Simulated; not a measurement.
Start of a relaxation of fluorite-like CuAl2 (0 0 1) on silicon (0 0 1) (film strained to the substrate, faces as cut), prepared with a machine-learned potential:

```yaml
crystal:
  lattice:
    - [3.86787, 0.00000, -0.02407]
    - [0.00000, 3.86787, -0.00337]
    - [-0.83182, -1.31605, 29.35428]
  atoms:
    - { symbol: Si, position: [0.99763, 0.02361, 0.07270] }
    - { symbol: Si, position: [0.48679, 0.00881, 0.02640] }
    - { symbol: Si, position: [0.51550, 0.55338, 0.16506] }
    - { symbol: Si, position: [0.00391, 0.53895, 0.11852] }
    - { symbol: Si, position: [0.03985, 0.08430, 0.25809] }
    - { symbol: Si, position: [0.52757, 0.06878, 0.21146] }
    - { symbol: Si, position: [0.56569, 0.61552, 0.35129] }
    - { symbol: Si, position: [0.05250, 0.59989, 0.30474] }
    - { symbol: Si, position: [0.09532, 0.15049, 0.44434] }
    - { symbol: Si, position: [0.58105, 0.13203, 0.39773] }
    - { symbol: Si, position: [0.62950, 0.71401, 0.53724] }
    - { symbol: Si, position: [0.11561, 0.66917, 0.49101] }
    - { symbol: Al, position: [0.82355, 0.36086, 0.60351] }
    - { symbol: Al, position: [0.32063, 0.88502, 0.60963] }
    - { symbol: Al, position: [0.35589, 0.89882, 0.71557] }
    - { symbol: Al, position: [0.85882, 0.39668, 0.71563] }
    - { symbol: Al, position: [0.89103, 0.43882, 0.82404] }
    - { symbol: Al, position: [0.39130, 0.93866, 0.82376] }
    - { symbol: Al, position: [0.41986, 0.97670, 0.93255] }
    - { symbol: Al, position: [0.91835, 0.47599, 0.93067] }
    - { symbol: Cu, position: [0.83631, 0.87373, 0.66097] }
    - { symbol: Cu, position: [0.37607, 0.41940, 0.76970] }
    - { symbol: Cu, position: [0.90551, 0.95753, 0.87781] }
    - { symbol: Cu, position: [0.42977, 0.49487, 0.98570] }
```

Calculation: PBE (plane waves to 420 eV, PAW). Scalar-relativistic, without spin–orbit coupling; the runs are not spin-polarised. Its k-point mesh 8×8×1, Fermi–Dirac width 0.05 eV.

Held fixed: cell quantities a, b, gamma; free forces relaxed under 0.04 eV/Å.

Q: What does it relax into, and how much energy is released?

A: The energy falls by 0.212 eV, and the end has space group P1.

```yaml
crystal:
  lattice:
    - [3.86778, -0.00007, -0.03635]
    - [-0.00029, 3.86767, -0.03997]
    - [-0.92665, -1.59397, 29.08923]
  atoms:
    - { symbol: Si, position: [0.98779, 0.02703, 0.06992] }
    - { symbol: Si, position: [0.47341, 0.00839, 0.02368] }
    - { symbol: Si, position: [0.51604, 0.57183, 0.16432] }
    - { symbol: Si, position: [0.00130, 0.54994, 0.11728] }
    - { symbol: Si, position: [0.04531, 0.11691, 0.25844] }
    - { symbol: Si, position: [0.53069, 0.09470, 0.21138] }
    - { symbol: Si, position: [0.57414, 0.66293, 0.35256] }
    - { symbol: Si, position: [0.05967, 0.63988, 0.30550] }
    - { symbol: Si, position: [0.10188, 0.20950, 0.44656] }
    - { symbol: Si, position: [0.58767, 0.18622, 0.39962] }
    - { symbol: Si, position: [0.64619, 0.76200, 0.54194] }
    - { symbol: Si, position: [0.12999, 0.73300, 0.49368] }
    - { symbol: Al, position: [0.80048, 0.29674, 0.60206] }
    - { symbol: Al, position: [0.31205, 0.80498, 0.61568] }
    - { symbol: Al, position: [0.35266, 0.86053, 0.71813] }
    - { symbol: Al, position: [0.85269, 0.36010, 0.71792] }
    - { symbol: Al, position: [0.88704, 0.41175, 0.82255] }
    - { symbol: Al, position: [0.38699, 0.91176, 0.82204] }
    - { symbol: Al, position: [0.42200, 0.96254, 0.92888] }
    - { symbol: Al, position: [0.92263, 0.46154, 0.92578] }
    - { symbol: Cu, position: [0.83257, 0.83328, 0.66513] }
    - { symbol: Cu, position: [0.37003, 0.38620, 0.76996] }
    - { symbol: Cu, position: [0.90398, 0.93703, 0.87485] }
    - { symbol: Cu, position: [0.44080, 0.48727, 0.98023] }
```
